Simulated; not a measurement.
A structure of Hf 2H with hex-E stacking, 11 layers off equilibrium:

```xyz
11
Lattice="3.2041 0.0000 0.0000 -1.6020 2.7748 0.0000 0.0000 0.0000 27.9026" Properties=species:S:1:pos:R:3 pbc="T T T"
Hf     0.0000     0.0000     0.0000
Hf     0.0000     1.8499     2.5366
Hf     0.0000     0.0000     5.0732
Hf     0.0000     1.8499     7.6098
Hf     0.0000     0.0000    10.1464
Hf     0.0000     1.8499    12.6830
Hf     0.0000     0.0000    15.2196
Hf     0.0000     1.8499    17.7562
Hf     0.0000     0.0000    20.2928
Hf     0.0000     1.8499    22.8294
Hf     0.0000     3.6997    25.3660
```

Calculation: PBE (plane waves to 420 eV, PAW). Scalar-relativistic, without spin–orbit coupling. Its k-point mesh 27×27×4, Fermi–Dirac width 0.1 eV.

Task: What forces act on the atoms (eV/Å, in the order given), and what is the pressure?

Result: 
```json
[
 {"atom": "Hf1", "Fx": "0.000", "Fy": "0.000", "Fz": "0.085"},
 {"atom": "Hf2", "Fx": "0.000", "Fy": "0.000", "Fz": "0.030"},
 {"atom": "Hf3", "Fx": "0.000", "Fy": "0.000", "Fz": "0.048"},
 {"atom": "Hf4", "Fx": "0.000", "Fy": "0.000", "Fz": "-0.012"},
 {"atom": "Hf5", "Fx": "0.000", "Fy": "0.000", "Fz": "0.004"},
 {"atom": "Hf6", "Fx": "0.000", "Fy": "0.000", "Fz": "-0.004"},
 {"atom": "Hf7", "Fx": "0.000", "Fy": "0.000", "Fz": "0.012"},
 {"atom": "Hf8", "Fx": "0.000", "Fy": "0.000", "Fz": "-0.048"},
 {"atom": "Hf9", "Fx": "0.000", "Fy": "0.000", "Fz": "-0.030"},
 {"atom": "Hf10", "Fx": "0.000", "Fy": "0.000", "Fz": "-0.085"},
 {"atom": "Hf11", "Fx": "0.000", "Fy": "0.000", "Fz": "0.000"}
]
```

Pressure: 0.14 GPa.
